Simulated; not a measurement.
The parent structure is Ta in the bcc (W type) structure (space group Im-3m, No. 229; a = 3.3206 Å; relaxed with 0.1 eV smearing). Axes: x, y, z lie along the cube axes.

Calculations: PBE (PAW; 420 eV plane waves; no SOC), earlier PAW set.

A first run, uniaxial strain ε_xx = −1.32 %, gives secant values C11 ≈ 270 GPa and C12 ≈ 170 GPa from its stress. A second run applies biaxial strain +2.14 %, plane normal [001], relaxed out of plane.

What does linear elasticity predict for −ε⊥/ε∥ in the second run, and what does the run give?

Linear elasticity: 2 C12/C11 = 1.26. The run gives 1.21; any difference comes from nonlinear terms at these strains and numerical noise.

Whether these cells are dynamically stable was not tested. The final runs are not spin-polarised.
